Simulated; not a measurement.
Base system: Ba₂TiO₄ (space group P4/mmm, No. 123; a = 3.928 Å, c = 8.544 Å; a cell from a computed database, its experimental status unchecked).

Method: r2SCAN+rVV10, PAW, cutoff 500 eV, spin-orbit coupling left out.

One change was made to it. Results:

```json
[
 {"quantity": "shortest interatomic distance", "base": "1.964 Å", "after": "1.945 Å"},
 {"quantity": "band gap", "base": "2.36 eV", "after": "2.29 eV"},
 {"quantity": "density", "base": "4.87 g/cm³", "after": "5.54 g/cm³"},
 {"quantity": "c/a ratio", "base": "2.175", "after": "1.970"}
]
```

Task: What was done to the base?
(A) pressure 0.7 GPa
(B) pressure 3 GPa
(C) pressure 1.5 GPa

Result: B, pressure 3 GPa. For comparison, the shortest interatomic distance in the other runs: pressure 1.5 GPa gives 1.953 Å; pressure 0.7 GPa gives 1.958 Å.

Load acts through the strain it causes; cell and atoms are relaxed under it. Stability against distortions was not tested. The final runs are not spin-polarised.
